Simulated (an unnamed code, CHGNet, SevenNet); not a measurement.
MgCN2 (R-3m, No. 166, 4 atoms in the primitive cell; a and c are those of the hexagonal cell, three times as large; start mp-9166): properties by level of theory

```csv
level (code),lattice constant a (Å),c axis length (Å)
CHGNet 0.3.0,3.314,14.260
CHGNet-r²SCAN,3.265,___
SevenNet-0,3.299,14.259
SevenNet-l3i5,___,___
PBEsol (unnamed code),3.261,___
```

**Question.** Fill in the missing entries.

**Answer.** 
- CHGNet-r²SCAN, c axis length (Å): 14.336
- SevenNet-l3i5, lattice constant a (Å): 3.302
- SevenNet-l3i5, c axis length (Å): 14.229
- PBEsol (unnamed code), c axis length (Å): 14.146

Caveats: the relaxation could not lower the start's symmetry, so the cell can be a saddle point above a distorted one (CHGNet 0.3.0, CHGNet-r²SCAN, SevenNet-0, SevenNet-l3i5, PBEsol). The unnamed code's density-functional and Hartree–Fock values are scalar-relativistic unless marked +SOC, with PAW data made under PBE.

Computed values are for the static lattice.

A start named mp-… is a Materials Project structure, which need not be a measured phase.
